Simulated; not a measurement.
The parent structure is BaTe in the rock salt structure (space group Fm-3m, No. 225; a = 7.0644 Å). Axes: x, y, z lie along the cube axes.

All numbers come from DFT with PBE, PAW potentials and a 420 eV plane-wave cutoff, scalar-relativistic without spin-orbit coupling.

Before the change:

Band gap: 1.66 eV
Smallest direct gap: 2.01 eV

It is then changed as follows: uniaxial strain ε_zz = +1.50 %, all other strain components held at zero, atoms relaxed at fixed cell.

### Question
What happens to the band gap?

### Answer
The band gap rises by 0.018 eV to 1.67 eV.

### Question
Estimate the effect on the smallest direct gap.

### Answer
The smallest direct gap is still 2.01 eV.

With Te present, leaving out spin-orbit coupling can change the band edges. Whether these cells are dynamically stable was not tested.
